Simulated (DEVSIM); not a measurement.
Model (solved in DEVSIM): 1D drift-diffusion, Boltzmann statistics, complete ionisation; no tunnelling, impact ionisation, image-force lowering or self-heating.

Structure: In0.49Ga0.51P n-i-p diode, at 350 K.

```tsv
layer (left to right)	material	thickness (μm)	Nd (cm⁻³)	Na (cm⁻³)	τn (s)	τp (s)
1	In0.49Ga0.51P	1.10	5.6e17	-	3.2e-9	3.2e-9
2	In0.49Ga0.51P	0.630	-	5.8e13	3.2e-9	3.2e-9
3	In0.49Ga0.51P	0.470	-	5.2e17	3.2e-9	3.2e-9
```

Left contact: ohmic. Right contact: ohmic. Voltage is applied to the left contact. Recombination: SRH at mid-gap, Auger. Mobility is μmin + (μ − μmin)/(1 + (N/Nref)^α).

The device is made up for the run: typed textbook-type constants, with dimensions and the other settings drawn at random. Values at 300 K; Nc and Nv go as T^1.5, mobilities as T to minus their exponent, the gap by Varshni's rule with the affinity fixed.

| parameter | In0.49Ga0.51P |
|---|---|
| gap (eV) | 1.89 |
| affinity (eV) | 4 |
| permittivity | 11.8 |
| Nc (cm⁻³) | 9e17 |
| Nv (cm⁻³) | 1.3e19 |
| μn (cm²/Vs) | 1500 |
| μp (cm²/Vs) | 80 |
| μn,min | 400 |
| μp,min | 15 |
| Nref,n | 2e16 |
| Nref,p | 1.5e17 |
| αn | 0.7 |
| αp | 0.8 |
| T exponent of μn | 1.66 |
| T exponent of μp | 2 |
| Cn (cm⁶/s) | 3e-30 |
| Cp (cm⁶/s) | 3e-30 |
| Varshni α (eV/K) | 0.0005 |
| Varshni β (K) | 250 |

One input was changed, with this effect: dark forward voltage at 100 A/cm² 1.561 → 1.540 V; potential step across the device at zero bias little changed (1.744 V); dark forward voltage at 1 A/cm² 1.360 → 1.355 V.

Task: Which change was it?
A) Auger recombination switched off
B) thickness of layer 2 0.63 → 0.38 μm
C) thickness of layer 3 0.47 → 0.16 μm
D) constant mobility in place of the doping-dependent one
E) minority lifetime in layer 1 3.2e-09 → 3.2e-08 s
F) temperature 350 → 400 K

Result: D, constant mobility in place of the doping-dependent one
